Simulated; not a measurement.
## Element substitutions in LaGaO3

Start from LaGaO3 (space group R-3c, No. 167; a = 5.523 Å, c = 13.273 Å (hexagonal axes)).

Each row replaces one element on all its sites; cell and atoms are relaxed.

Method: PBEsol (plane waves to 420 eV, PAW, no SOC).

```csv
variant,c/a ratio,shortest interatomic distance,density
base,2.404,1.974 Å,7.29 g/cm³
O → Se,2.140,2.561 Å,6.22 g/cm³
Ga → Ge,2.371,2.053 Å,6.76 g/cm³
O → N,2.193,2.000 Å,6.85 g/cm³
```

No phonon test of stability was made. As relaxed here, LaGaSe3, LaGeO3 and LaGaN3 are hypothetical phases, not in the database extracts checked. All final runs are without spin polarisation.

The program is a code for electronic structure.
